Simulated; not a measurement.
A periodic model of amorphous Hf$_{16}$O$_{32}$:

```xyz
48
Lattice="8.2432 0.1032 -0.0151 0.1032 8.5751 -0.0476 -0.0151 -0.0476 8.6030" Properties=species:S:1:pos:R:3 pbc="T T T"
Hf     2.6694     0.3737     2.2515
Hf     6.3566     8.1525     2.3254
Hf     6.3679     4.5597     3.9472
Hf     3.8119     1.3242     5.1010
Hf     3.8300     6.6043     4.1046
Hf     1.9973     3.9111     3.9390
Hf     0.0110     0.3060     8.2171
Hf     2.4338     3.1145     7.7395
Hf     8.1052     3.1224     1.4807
Hf     0.5395     7.2128     4.9867
Hf     1.1624     6.0101     0.7477
Hf     7.3970     1.8517     5.3425
Hf     4.4161     4.9672     1.2001
Hf     3.8160     7.7648     7.8056
Hf     6.5904     5.3187     7.1191
Hf     5.2718     2.0522     0.0366
O      7.2786     0.1029     4.0344
O      5.5230     6.2911     2.6147
O      4.4426     0.2608     0.9534
O      6.5109     1.1669     7.1730
O      8.1809     3.0170     3.6318
O      4.5972     8.5622     3.4799
O      1.0460     1.1730     1.4975
O      7.8442     5.9040     3.8761
O      2.6437     5.0780     8.1983
O      6.8175     1.3530     1.1792
O      1.9023     7.7474     8.3005
O      0.6413     2.3695     8.1058
O      7.9417     4.8329     0.0877
O      5.4778     2.3130     4.7521
O      1.3502     4.3738     2.0104
O      6.1611     3.8285     1.9429
O      7.3058     3.8949     5.8464
O      3.7142     1.3783     7.3242
O      3.9132     7.8891     5.8392
O      2.7966     2.0153     3.4577
O      5.3445     3.8944     7.9909
O      2.9670     6.6548     1.8512
O      2.5674     3.0200     5.7366
O      3.8551     4.5773     3.3018
O      5.1616     6.3819     8.3495
O      7.8921     7.5108     1.0560
O      3.5838     2.9752     0.8737
O      2.0905     8.0378     3.8717
O      5.3518     5.6680     5.3460
O      2.1018     5.7186     4.9415
O      7.9134     6.9023     6.8291
O      0.6105     0.5249     6.1446
```

Level of theory: PBE, scalar-relativistic without spin-orbit coupling (plane waves to 420 eV, PAW).

It comes from a melt-quench run on a machine-learned potential (CHGNet), relaxed afterwards by DFT. O atoms were pushed apart under 1.9 Å during the dynamics, to hinder bonds among them. The hot cell started wider than the set density and was brought back towards it in steps. It is the lowest in DFT energy of 8 quenches. It is a model cell: composition and starting density were chosen by hand, and all elements were melted together. No dispersion term was used. Its density started from a set value of 9.20 and ended at 9.20 g/cm³. Cooling (nominally 240 K/ps over its main leg) ran many orders faster than in experiment, which tends to leave more defects and strain. Values belong to this one cell and scatter from quench to quench. The volume was held where the preparation left it and the shape relaxed, at a PBE pressure of -2.2 GPa (tension). Stress components on the final sampling reach 2.2 GPa.

Neighbours within Hf-Hf 3.34 Å, Hf-O 2.66 Å, O-O 1.58 Å count as bonded. Two cations that share two anions don't count as bonded, nor two that share one unless they lie closer than Hf-Hf 3.25 Å.

Question: Give the coordination numbers, mean bond lengths and angles.

Answer: 
The mean coordination of Hf by anions is 6.44 (2 with 5, 9 with 6, 1 with 7, 4 with 8), the mean coordination of O is 3.22 (1 with 2, 23 with 3, 8 with 4) and the mean Hf-O bond is 2.161 Å (spread 0.122 Å, 103 counted). The bond angle at Hf is mean 102.1°, spread 29.4° and the bond angle at O is mean 113.3°, spread 17.9°.

Question: List the pairs of like atoms that count as bonded by the rules above.

Answer: There are none by these rules.
